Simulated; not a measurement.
**Computed paths: interstitial H in zinc-blende AlP, charge state +1**

Defect migration in zinc-blende AlP: interstitial H, charge state +1. Method: PBE, PAW (plane waves to 420 eV).

64-site cell at the relaxed PBE lattice, a 2×2×2 k-point mesh shifted by half a step, smearing 0.01 eV, spin-restricted, no finite-size correction. Energies are static. The charge state is imposed; whether it is stable for some Fermi level was not computed. Sites that were not tried may lie lower.

Barriers: single points on a 3×3×3 k-point mesh shifted by half a step at the bands' geometries.

```tsv
Route	Start site over the lowest site run (eV)	Hop (Å)	Forward barrier (eV)	Backward barrier (eV)	Neighbours at the start	Neighbours at the saddle	Saddle order	Forward, on the band's own sampling (eV)
a concerted move, in which H travels most	0.00	1.68	0.21	0.21	Al at 1.89; P at 1.44 Å	2 Al at 2.13; P at 1.45 Å	not checked, on a symmetry element	0.21
```

In the hop of the table, H stays bonded to the same P atom and turns from one of its Al–P bonds to another. Such hops alone don't carry H through the crystal, so 0.21 eV is not the barrier to long-range migration.

Paths come from nudged elastic bands with a climbing image.  A band can be held on a symmetry element, so unchecked saddle points there may be too high. A further band (a concerted move, in which H travels most, 2.16 Å) gave 0.50 eV forward on its own sampling, 0.50 eV above the lowest site run, but its whole barrier lies in one image, so it is not taken as a result.

The whole set of runs took roughly 1.6 core-hours.
